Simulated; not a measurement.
For Pd (model structure, started from the simple cubic type, Pm-3m, No. 221, 1 atom in the cell), LDA (PAW) gives:

| Item | Value |
|---|---|
| equilibrium lattice constant a | 2.539 Å |
| bulk modulus B0 | 167 GPa |
| cohesive energy | 4.45 eV/atom |

**Question.** What does r²SCAN (PAW) give for the same quantities?

**Answer.** 
- lattice constant a: 2.588 Å (goes up by 1.9 %)
- bulk modulus: 137 GPa (decreases by 18 %)
- cohesive energy: 3.60 eV/atom (drops by 0.85 eV/atom)

Changes are worked out from the printed values.

Unless a cell is named, each level is at its own relaxed cell (LDA 16.36, r²SCAN 17.33 Å³/atom).

The crystal itself was run without spin with LDA, r²SCAN; a magnetic state was not tried in these runs.

Caveats: the bulk modulus is −V dP/dV from two relaxed cells at ±2 % in volume (LDA, r²SCAN). The program's density-functional and Hartree–Fock values are scalar-relativistic unless marked +SOC, with PAW data made under PBE.

A model structure was made by putting elements into a prototype or built by hand; it is no filed structure, need not be a known phase, and can be a saddle point held by its symmetry.

The program is a first-principles code.
